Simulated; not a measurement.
rock-salt LiF (1 1 1) on rutile SnO2 (1 0 1) (film strained to the substrate, faces as cut)

A periodic stack without vacuum, rock-salt LiF (1 1 1) on rutile SnO2 (1 0 1) (film strained to the substrate, faces as cut): substrate slab Sn8O20, film F16Li20, surface cells [[0, 1], [-1, 0]] and [[-2, 2], [-1, -1]], film strained by -3.1 and +1.0 %, faces O/O and Li/Li as cut (like faces can put a slab off its formula).

The start was prepared with a machine-learned potential, and the result is one local minimum, with the in-plane cell held and forces under 0.04 eV/Å; the film can end far from its bulk form.

These are PBE (plane waves to 420 eV, PAW) values and carry that method's errors. Scalar-relativistic, without spin–orbit coupling; the runs are not spin-polarised. Its k-point mesh 4×5×1, Fermi–Dirac width 0.05 eV.

The interface area comes out as 28.1 Å² and the period is 23.10 Å. The gaps between the outermost planes at the two interfaces is 0.90 and 0.83 Å and the Li–O contacts across the interfaces within 1.22 times the sum of covalent radii is 16, mean 2.02 Å. The Li–Sn contacts across the interfaces within 1.22 times the sum of covalent radii comes out as 7, mean 3.12 Å.

```
CELL_PARAMETERS angstrom
      5.81311    -0.00290     0.03337
      0.00053     4.82360     0.21067
     -2.30678     0.26421    23.11953
ATOMIC_POSITIONS crystal
  Sn 0.12345 0.08941 0.09844
  Sn 0.62228 0.58365 0.09656
  O  0.61592 0.84490 0.02571
  O  0.85429 0.33034 0.05485
  O  0.12105 0.87941 0.02622
  O  0.34363 0.37264 0.05567
  Sn 0.47878 0.05447 0.21475
  Sn 0.97733 0.55669 0.21484
  O  0.91940 0.78296 0.13671
  O  0.18269 0.26942 0.17830
  O  0.42101 0.86804 0.13696
  O  0.68300 0.36029 0.17708
  Sn 0.82797 0.02624 0.33190
  Sn 0.32911 0.52422 0.33181
  O  0.27497 0.74712 0.25216
  O  0.53181 0.23629 0.29437
  O  0.77471 0.84429 0.25232
  O  0.03134 0.33398 0.29456
  Sn 0.18348 0.99134 0.44842
  Sn 0.68442 0.49699 0.44989
  O  0.62413 0.71986 0.36941
  O  0.88494 0.21115 0.40992
  O  0.12416 0.81177 0.36848
  O  0.38586 0.29926 0.41009
  O  0.96412 0.70607 0.49102
  O  0.18118 0.20304 0.52035
  O  0.45619 0.75532 0.49174
  O  0.68528 0.23803 0.52091
  F  0.71886 0.84029 0.61771
  F  0.21779 0.83359 0.61701
  F  0.46976 0.34343 0.62249
  F  0.96690 0.34487 0.62195
  F  0.75590 0.47715 0.72238
  F  0.25540 0.47761 0.72234
  F  0.50518 0.97599 0.72171
  F  0.00600 0.97551 0.72163
  F  0.79383 0.11267 0.82459
  F  0.29273 0.11363 0.82451
  F  0.54330 0.61102 0.82369
  F  0.04324 0.61051 0.82400
  F  0.82824 0.74428 0.92373
  F  0.33370 0.74512 0.92356
  F  0.58028 0.24732 0.92885
  F  0.08105 0.25416 0.92991
  Li 0.69654 0.50859 0.57924
  Li 0.18836 0.53493 0.55990
  Li 0.46146 0.03809 0.56738
  Li 0.94555 0.03757 0.56713
  Li 0.73800 0.15580 0.67294
  Li 0.23619 0.16274 0.66908
  Li 0.48024 0.65959 0.67146
  Li 0.99247 0.65908 0.67126
  Li 0.77517 0.79157 0.77367
  Li 0.27396 0.79419 0.77360
  Li 0.52384 0.29645 0.77301
  Li 0.02515 0.29363 0.77312
  Li 0.81894 0.42787 0.87523
  Li 0.30577 0.42852 0.87545
  Li 0.56101 0.93240 0.87347
  Li 0.06325 0.92408 0.87794
  Li 0.83939 0.04722 0.97926
  Li 0.35549 0.04760 0.97947
  Li 0.59818 0.58006 0.96636
  Li 0.10327 0.54006 0.98987
```
